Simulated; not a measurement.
InP in the zinc blende type, held in plane at the (001) lattices named and relaxed along the normal. Left out are strains over 5 % and unequal in-plane strains.

Values marked by level come from PBE (plane waves to 420 eV, PAW); r2SCAN (plane waves to 500 eV, PAW); PBE with spin-orbit coupling (plane waves to 420 eV, PAW); HSE06 (plane waves to 420 eV, PAW); HSE06 with spin-orbit coupling (plane waves to 420 eV, PAW). Geometries and values that name no level are of the first. Values not marked SOC have no spin–orbit coupling. HSE06 ran on meshes of its own (5×5×3, 4×4×3, 5×5×4); its edges and gaps are taken over the mesh and over extra points off it, mostly where PBE has its edges.

```
in-plane lattice of  in-plane strain (%)  strain along the normal (%)
-------------------  -------------------  ---------------------------
GaAs -1 %                         -4.510                         4.63
AlAs                              -3.850                         3.97
GaAs                              -3.550                     withheld
Ge                                -3.230                         3.33
InP -2 %                          -1.970                         2.05
GaAs +2 %                         -1.620                         1.68
InAs -3 %                         0.7800                        -0.86
InP +1 %                           1.030                        -1.11
InP +3 %                           3.030                        -3.28
InAs                               3.900                        -4.23
GaSb                               4.410                        -4.80
AlSb                               4.510                        -4.90
```

Question: Fit y = a + b x to the rows shown by least squares, with x the second column and y the third, and predict the withheld row.

Answer: The fit gives a = -0.081 and b = -1.06, with a root-mean-square miss of 0.042 on the rows shown. At x = -3.550 it predicts 3.68; the run gives 3.66, a miss of +0.02.
